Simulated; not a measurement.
# BaTiO3, carrier doping

Consider BaTiO₃ (space group Amm2, No. 38; a = 3.950 Å, b = 5.657 Å, c = 5.678 Å).

Carriers are added at fixed cell with a uniform background, and the atoms are relaxed at each density: at 2 × 10^21 cm⁻³ the crystal stays polar (Amm2), and from 5 × 10^21 cm⁻³ on the polar distortion is gone (Cmmm); the Fermi–Dirac width is that of 300 K.

All numbers come from PBEsol (PAW; 420 eV plane waves; no spin-orbit coupling).

Notes on the quantities. Fermi level from band edge: Fermi level relative to the doped band's edge (positive inside the band; to 0.05 eV).

```tsv
electron density (10^21 cm⁻³)	Fermi level from band edge (eV)
2	0.20
5	?
10	0.70
20	1.15
```

Problem. Fit E_F = C n^s, fitted as a line in log–log form (a parabolic band gives s = 2/3) to the rows shown and predict the withheld row.

Solution. Least squares on the printed values gives C = 0.12 eV, s = 0.76 (largest residual 0.02 eV); this predicts 0.40 eV, and the run gives 0.40 eV, in agreement.

Charged cell with a jellium background: band edges are those of the host's band count, energies are not comparable with the neutral cell, and many-body gap narrowing is missing. Whether these cells are dynamically stable was not tested. All final runs are without spin polarisation. This is not the structure that BaTiO3 has at room temperature and ambient pressure.
